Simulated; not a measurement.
Consider this model of liquid or glassy (it is in mid-quench) carbon (C192). The frame is taken from the quench, at a set temperature of 3262 K (mean kinetic temperature of the ramp that ends there 3686 K), run with the CHGNet potential and a short-range wall. The volume is set by the preparation, not predicted. It is a model cell: composition and starting density were chosen by hand, and all elements were melted together. Levels lie close to the Fermi energy in this frame, and no moments were tried. The stretch lasted under a few ps.

```
CELL_PARAMETERS angstrom
     11.75260     0.00000     0.00000
      0.00000    11.75260     0.00000
      0.00000     0.00000    11.75260
ATOMIC_POSITIONS crystal
  C  0.94914 0.67700 0.63610
  C  0.06964 0.28323 0.21097
  C  0.15906 0.64039 0.88973
  C  0.27913 0.12420 0.61350
  C  0.78189 0.31931 0.67983
  C  0.45330 0.88289 0.42688
  C  0.21852 0.17344 0.84066
  C  0.61947 0.44921 0.23811
  C  0.55136 0.47951 0.00116
  C  0.31176 0.25058 0.82883
  C  0.88617 0.01462 0.71952
  C  0.69705 0.81203 0.15455
  C  0.37793 0.12129 0.42170
  C  0.43521 0.40798 0.73998
  C  0.96483 0.21745 0.17252
  C  0.31261 0.34926 0.63538
  C  0.01818 0.17545 0.95913
  C  0.18779 0.62893 0.21067
  C  0.11526 0.80345 0.28943
  C  0.50497 0.86648 0.20973
  C  0.33607 0.44697 0.91291
  C  0.36301 0.71605 0.11965
  C  0.31324 0.11407 0.03913
  C  0.79800 0.66757 0.35047
  C  0.72865 0.38913 0.29771
  C  0.59585 0.98342 0.65267
  C  0.40818 0.65563 0.60233
  C  0.14758 0.51936 0.89788
  C  0.39816 0.08884 0.98595
  C  0.42901 0.92655 0.31122
  C  0.04739 0.63152 0.70919
  C  0.43893 0.15495 0.76454
  C  0.32617 0.92558 0.79504
  C  0.07895 0.73789 0.89876
  C  0.66275 0.35941 0.73376
  C  0.37977 0.41159 0.44775
  C  0.99585 0.35100 0.42187
  C  0.04596 0.03442 0.15503
  C  0.38404 0.90465 0.52989
  C  0.11481 0.25336 0.90622
  C  0.77178 0.97084 0.35578
  C  0.40502 0.34649 0.55599
  C  0.13854 0.98406 0.36088
  C  0.77212 0.08903 0.17819
  C  0.90034 0.56181 0.22402
  C  0.73756 0.85974 0.04548
  C  0.09430 0.33756 0.69586
  C  0.98372 0.11119 0.23874
  C  0.35358 0.61841 0.02609
  C  0.67397 0.46659 0.47907
  C  0.87967 0.95745 0.03601
  C  0.04490 0.60836 0.35188
  C  0.09527 0.44319 0.24920
  C  0.28351 0.88633 0.54794
  C  0.50420 0.26823 0.14111
  C  0.73278 0.58237 0.85625
  C  0.59501 0.64955 0.19665
  C  0.60252 0.71589 0.62829
  C  0.75045 0.63135 0.56320
  C  0.23840 0.97293 0.84789
  C  0.20867 0.26492 0.00147
  C  0.64268 0.88832 0.21633
  C  0.56948 0.56208 0.28098
  C  0.99042 0.14092 0.53757
  C  0.83697 0.36986 0.24721
  C  0.85393 0.27833 0.17801
  C  0.99964 0.41236 0.85755
  C  0.82810 0.02123 0.62199
  C  0.19337 0.95068 0.60158
  C  0.22347 0.95015 0.24264
  C  0.57847 0.29650 0.48092
  C  0.55432 0.95393 0.00221
  C  0.79474 0.97534 0.84164
  C  0.46445 0.69667 0.33822
  C  0.36424 0.30944 0.72881
  C  0.40420 0.96286 0.70908
  C  0.52002 0.07576 0.81372
  C  0.49266 0.73431 0.21220
  C  0.32585 0.73302 0.78954
  C  0.68950 0.23107 0.01986
  C  0.27174 0.32955 0.91616
  C  0.31515 0.07412 0.32363
  C  0.70178 0.32124 0.93619
  C  0.99912 0.49861 0.29734
  C  0.18050 0.31944 0.47362
  C  0.97805 0.59930 0.82042
  C  0.80096 0.78179 0.98341
  C  0.91606 0.36528 0.54502
  C  0.95703 0.71646 0.86760
  C  0.33869 0.97806 0.25248
  C  0.46249 0.57588 0.33916
  C  0.10082 0.40964 0.45933
  C  0.79405 0.78752 0.34970
  C  0.84046 0.07593 0.06803
  C  0.24587 0.48774 0.09397
  C  0.61441 0.34996 0.84387
  C  0.62070 0.29238 0.11164
  C  0.79625 0.36592 0.55884
  C  0.03170 0.53910 0.92138
  C  0.84168 0.62017 0.65724
  C  0.03069 0.82654 0.05636
  C  0.11384 0.35199 0.82094
  C  0.23732 0.64338 0.80259
  C  0.41259 0.81383 0.04058
  C  0.75557 0.68025 0.03651
  C  0.48505 0.90898 0.09260
  C  0.23887 0.19137 0.07897
  C  0.50460 0.24182 0.40801
  C  0.94919 0.11104 0.34375
  C  0.45225 0.33014 0.35679
  C  0.97220 0.58403 0.02358
  C  0.16372 0.03741 0.17865
  C  0.15833 0.20000 0.41245
  C  0.53481 0.40731 0.91012
  C  0.04582 0.81452 0.49752
  C  0.88132 0.91073 0.89919
  C  0.10350 0.81920 0.95723
  C  0.99343 0.09400 0.84978
  C  0.26471 0.72351 0.19059
  C  0.11652 0.67719 0.29297
  C  0.18500 0.83686 0.19435
  C  0.44040 0.68965 0.71049
  C  0.68501 0.95825 0.86043
  C  0.18373 0.33622 0.60904
  C  0.06530 0.01352 0.86721
  C  0.54382 0.59959 0.94036
  C  0.63130 0.64743 0.83928
  C  0.01665 0.21467 0.45170
  C  0.18568 0.50714 0.17803
  C  0.66691 0.91719 0.98442
  C  0.98130 0.72358 0.08087
  C  0.37475 0.52506 0.43167
  C  0.22969 0.56256 0.59096
  C  0.34369 0.49372 0.03875
  C  0.72919 0.85300 0.53090
  C  0.05087 0.11669 0.64766
  C  0.55752 0.68951 0.74485
  C  0.34280 0.58652 0.53702
  C  0.42842 0.64976 0.94633
  C  0.13705 0.53299 0.51777
  C  0.83593 0.46417 0.17090
  C  0.58502 0.40537 0.12050
  C  0.75754 0.10389 0.99138
  C  0.47860 0.76456 0.42569
  C  0.79663 0.58531 0.97884
  C  0.41846 0.76111 0.93390
  C  0.56302 0.37824 0.68670
  C  0.87314 0.79063 0.89870
  C  0.72767 0.00481 0.23573
  C  0.72168 0.69107 0.16301
  C  0.88452 0.07554 0.52411
  C  0.93640 0.38357 0.32112
  C  0.27737 0.12156 0.49119
  C  0.96504 0.37024 0.65297
  C  0.73989 0.87514 0.40188
  C  0.86967 0.36762 0.74603
  C  0.15843 0.21856 0.28095
  C  0.21084 0.43311 0.87527
  C  0.44142 0.43098 0.85915
  C  0.37955 0.11783 0.67945
  C  0.97490 0.93096 0.09148
  C  0.17783 0.60295 0.70235
  C  0.06802 0.60865 0.47824
  C  0.18977 0.07339 0.81419
  C  0.08392 0.87359 0.38513
  C  0.83969 0.48678 0.05295
  C  0.96952 0.07193 0.75160
  C  0.86020 0.04575 0.40751
  C  0.89404 0.35199 0.86586
  C  0.98759 0.60749 0.12343
  C  0.61577 0.03482 0.78239
  C  0.33703 0.81244 0.85695
  C  0.18101 0.07406 0.66750
  C  0.21446 0.15996 0.21163
  C  0.82250 0.36940 0.95755
  C  0.00882 0.70178 0.54496
  C  0.70027 0.35078 0.46020
  C  0.02226 0.15389 0.07761
  C  0.75878 0.18652 0.12390
  C  0.71831 0.74927 0.57955
  C  0.49457 0.04817 0.94115
  C  0.52652 0.31888 0.57909
  C  0.18955 0.05962 0.45324
  C  0.14576 0.93137 0.91570
  C  0.49182 0.93426 0.63093
  C  0.68521 0.94233 0.59874
  C  0.09192 0.88185 0.58910
  C  0.71043 0.58056 0.44946
  C  0.82089 0.58143 0.78147
  C  0.44965 0.30511 0.24606
  C  0.49606 0.71264 0.53573
  C  0.81370 0.66320 0.24001
```

Computed with PBE-D3(BJ), scalar-relativistic without spin-orbit coupling (plane waves to 420 eV, PAW). Sampling: one k-point at (1/4, 1/4, 1/4); Fermi-Dirac width 0.1 eV; no spin polarisation. One k-point is coarse where levels lie close to the Fermi energy, as here: forces can move by some tenths of an eV/Å on a denser mesh.

What static pressure (without the ions' kinetic part) does the frame have on this sampling and cutoff?

6.52 GPa

Predict the force on each atom.


```csv
atom,Fx,Fy,Fz
C1,0.38,-4.27,4.72
C2,0.79,4.98,3.19
C3,3.36,-0.33,0.31
C4,2.04,2.29,0.70
C5,-5.60,4.44,0.24
C6,-2.26,1.38,-4.22
C7,0.77,6.95,1.81
C8,2.94,-0.42,0.59
C9,1.80,0.28,4.62
C10,-1.62,1.56,-0.52
C11,-10.41,-4.18,0.43
C12,2.82,1.73,-1.98
C13,-0.74,0.98,-1.43
C14,4.87,-1.63,2.67
C15,2.59,1.80,0.22
C16,-2.08,-2.14,-3.14
C17,1.07,1.63,-4.68
C18,1.81,1.71,0.04
C19,-0.68,-2.97,1.27
C20,2.56,0.85,2.74
C21,-0.56,-1.41,2.77
C22,1.90,0.03,-1.48
C23,-0.56,0.39,1.41
C24,-3.35,3.42,6.98
C25,-6.78,0.41,2.13
C26,2.24,0.40,1.80
C27,4.30,1.49,-3.18
C28,-3.50,9.02,5.36
C29,1.92,-1.12,-0.68
C30,3.22,-4.35,-0.05
C31,-1.39,-2.64,2.46
C32,0.73,-0.30,-0.38
C33,3.59,-1.87,0.38
C34,-3.52,-10.56,-7.77
C35,1.88,-1.31,1.66
C36,2.64,-5.22,-1.75
C37,-4.03,-2.04,5.42
C38,-3.45,1.27,-3.06
C39,9.53,1.28,-2.33
C40,0.42,-3.55,2.63
C41,2.01,9.75,-5.59
C42,-2.42,1.70,-2.59
C43,1.18,-1.92,4.10
C44,0.73,-1.37,-0.69
C45,1.85,0.51,-4.46
C46,3.31,-1.02,3.53
C47,-0.76,1.01,-3.97
C48,-1.16,-0.69,-1.87
C49,0.89,-1.08,4.78
C50,2.80,5.02,-1.70
C51,1.12,1.85,-1.16
C52,-0.78,-2.10,3.73
C53,2.23,-2.37,-3.87
C54,-7.01,1.60,2.41
C55,-1.82,1.73,4.61
C56,3.18,1.55,0.56
C57,-0.69,0.58,1.73
C58,0.25,0.80,-1.16
C59,-0.05,1.42,-0.16
C60,-0.69,-1.55,1.40
C61,-3.48,6.56,-3.93
C62,-2.52,2.69,1.34
C63,-0.26,-3.83,-2.80
C64,-0.75,-2.49,6.15
C65,0.04,-0.08,1.07
C66,0.13,-7.77,-4.72
C67,1.49,0.72,3.51
C68,-1.71,-0.40,-3.85
C69,-4.00,-3.23,-0.27
C70,-2.71,-1.54,-4.26
C71,4.79,-2.24,0.52
C72,-1.07,2.68,1.39
C73,6.31,-1.02,-3.13
C74,-0.95,-0.37,-4.14
C75,-0.72,-0.34,5.02
C76,-0.43,0.37,1.70
C77,-4.01,3.01,6.88
C78,-0.19,-0.38,1.91
C79,-1.33,-12.88,-9.23
C80,-0.88,-0.89,0.71
C81,4.83,0.77,3.43
C82,4.37,2.75,-1.61
C83,4.35,-0.84,0.61
C84,-2.19,1.95,-0.18
C85,-0.31,0.68,3.22
C86,-3.39,1.51,-1.56
C87,-4.02,-5.79,3.53
C88,0.72,1.39,-1.19
C89,4.81,-1.27,-0.35
C90,0.64,3.40,4.67
C91,-1.29,0.21,2.82
C92,3.55,-0.02,-1.52
C93,-0.60,-5.54,0.75
C94,-0.29,-3.56,-1.16
C95,1.86,-4.51,-2.26
C96,7.27,-0.73,4.78
C97,-2.74,-4.68,-1.50
C98,-0.96,-3.66,-0.60
C99,-5.90,-6.62,-1.82
C100,-1.96,-0.11,1.28
C101,1.17,0.31,-0.11
C102,-4.18,1.36,-0.70
C103,3.29,4.39,-4.38
C104,1.56,2.21,4.50
C105,2.17,-1.71,-0.45
C106,-3.73,-4.87,-1.93
C107,1.17,-3.95,5.70
C108,-0.61,-3.89,-0.29
C109,-2.89,-1.36,5.23
C110,-5.06,3.49,-1.10
C111,0.38,-3.77,-10.83
C112,1.57,0.86,1.82
C113,-3.83,3.02,-0.65
C114,2.33,-1.42,-0.72
C115,1.00,4.02,2.16
C116,-0.37,4.52,2.56
C117,2.63,12.97,7.68
C118,0.46,5.86,16.63
C119,-3.04,1.56,-2.44
C120,-2.44,1.52,-0.44
C121,2.26,-2.31,4.57
C122,-4.52,-0.15,4.63
C123,-0.81,1.33,-0.47
C124,2.75,-1.17,0.26
C125,6.21,-4.22,2.78
C126,-1.11,0.40,0.10
C127,-5.58,-2.27,2.54
C128,2.48,-0.77,-6.33
C129,-5.07,2.08,6.79
C130,-6.63,5.86,-6.46
C131,0.00,-4.03,3.19
C132,3.18,2.25,-1.18
C133,-0.50,1.10,1.42
C134,0.26,1.92,-3.83
C135,-1.70,1.26,-2.48
C136,-0.44,-0.24,-0.72
C137,2.94,-0.43,-2.24
C138,-5.13,-1.06,1.43
C139,5.94,-4.82,-1.38
C140,-0.37,-6.32,-1.76
C141,2.12,5.77,-3.31
C142,1.70,5.63,-0.11
C143,-2.20,3.66,-2.28
C144,1.15,0.69,2.52
C145,-2.87,-2.42,1.57
C146,-2.14,9.35,-1.19
C147,-6.64,-0.79,-6.07
C148,1.01,0.82,-2.22
C149,-2.04,-6.06,7.02
C150,-3.11,-0.82,-3.31
C151,-1.63,-1.81,1.48
C152,2.81,2.67,1.82
C153,5.96,0.91,3.49
C154,2.74,-1.06,3.07
C155,0.97,-5.33,5.20
C156,1.80,-4.12,-2.81
C157,-5.59,5.26,4.84
C158,2.54,-3.13,-3.22
C159,-5.35,1.67,-5.94
C160,-1.76,-2.16,-1.77
C161,3.72,0.58,2.37
C162,-0.56,0.37,-3.17
C163,-4.91,4.63,-0.78
C164,-2.76,-3.48,-6.35
C165,0.62,-1.08,-1.13
C166,-2.93,-4.15,-4.04
C167,4.29,3.29,-13.26
C168,1.82,2.24,-0.66
C169,1.57,3.14,-0.77
C170,-1.81,6.40,9.97
C171,2.74,-4.73,-3.75
C172,5.20,6.45,4.26
C173,-3.24,-1.45,0.23
C174,4.05,-6.38,-6.42
C175,-2.52,0.68,-0.09
C176,4.17,3.02,-8.93
C177,-0.69,1.05,-1.07
C178,-1.84,-1.98,-2.30
C179,2.30,9.89,0.55
C180,-2.45,-1.46,0.66
C181,1.70,-1.78,-1.70
C182,-2.41,3.33,2.54
C183,-5.72,-1.74,-6.78
C184,-1.12,-0.16,-1.21
C185,-5.53,0.14,1.86
C186,5.75,2.43,-0.72
C187,0.06,-0.58,-1.02
C188,1.93,-2.44,2.83
C189,4.79,0.30,-5.23
C190,2.48,-1.52,-4.32
C191,3.04,-0.98,3.83
C192,2.71,-3.52,-2.12
```
(forces in eV/Å)
